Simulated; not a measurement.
# Response to strain in BAs

Base system: BAs in the zinc blende structure (space group F-43m, No. 216; a = 4.809 Å). Axes: x, y, z lie along the cube axes.

Strains are applied to the cell and any free atomic positions relax; under biaxial strain the out-of-plane vector relaxes too.

Method: PBE (PAW; 420 eV plane waves; no spin-orbit coupling).

Notes on the quantities. energy relative to the base: free energy F.

```json
[
 {"biaxial strain, plane normal [111], relaxed out of plane (%)": "0", "energy relative to the base (meV/atom)": "0.0"},
 {"biaxial strain, plane normal [111], relaxed out of plane (%)": "0.42", "energy relative to the base (meV/atom)": "0.5"},
 {"biaxial strain, plane normal [111], relaxed out of plane (%)": "0.83", "energy relative to the base (meV/atom)": "2.1"},
 {"biaxial strain, plane normal [111], relaxed out of plane (%)": "1.25", "energy relative to the base (meV/atom)": "?"},
 {"biaxial strain, plane normal [111], relaxed out of plane (%)": "1.67", "energy relative to the base (meV/atom)": "8.2"},
 {"biaxial strain, plane normal [111], relaxed out of plane (%)": "2.08", "energy relative to the base (meV/atom)": "12.5"},
 {"biaxial strain, plane normal [111], relaxed out of plane (%)": "2.5", "energy relative to the base (meV/atom)": "17.9"}
]
```

### Question
Fit ΔE = Aε² + Bε³ (ε in %) to the rows shown and predict the withheld row.

### Answer
Least squares on the printed values gives A = 3.08 and B = -0.086 meV/atom (largest residual 0.0 meV/atom); this predicts 4.6 meV/atom, and the run gives 4.6 meV/atom, in agreement.

Stability against distortions was not tested.
